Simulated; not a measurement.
InBi: isotropic strain +2.04 %

Consider InBi (space group P4/nmm, No. 129; a = 4.922 Å, c = 4.860 Å; relaxed with 0.1 eV smearing).

Perturbation: an isotropic linear strain of +2.04 %, atoms relaxed at fixed cell.

Calculations: PBE-D3(BJ), PAW, 420 eV (spin-orbit coupling left out), earlier PAW set. Γ-centred 12×12×12 mesh, Fermi–Dirac width 0.1 eV.

| quantity | base | changed | shift |
|---|---|---|---|
| volume per atom | 29.44 Å³ | 31.28 Å³ | +1.84 Å³ |
| space group | P4/nmm (No. 129) | P4/nmm (No. 129) | – |
| shortest interatomic distance | 3.147 Å | 3.173 Å | +0.0266 Å |
| energy relative to the base (free energy F) | 0 meV/atom | +13 meV/atom | +13 meV/atom |
| pressure (mean of the normal stresses, compression positive) | 0.0 GPa | -2.2 GPa | -2.2 GPa |
| band gap | zero | zero | – |
| largest internal atomic displacement | – | 0.061 Å | – |

No phonon test of stability was made.
